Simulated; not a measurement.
## The (100) surface of rock-salt TiC, B on all C sites of the second plane (bottom of the slab: a bare face, its two planes held)

Method: PBE (plane waves to 420 eV, PAW).

Slab: 12 atoms, 10.9 Å thick at the start with caps and adatoms (thin: gaps and levels are the slab's own); k 12x12x1, smearing 0.1 eV, dipole-corrected; 4 atoms held, the rest relaxed; held to the start's symmetry, so lower structures may exist; no spin, no spin-orbit, no U. In PBE it lies 0.14 eV a 1x1 cell over the lowest computed structure of the same composition (B on all C sites of the top plane).

```yaml
work_function_of_the_top_face: 4.63 eV
energy_released_by_relaxation: 0.039 eV
cost: very roughly 7 core-minutes
```
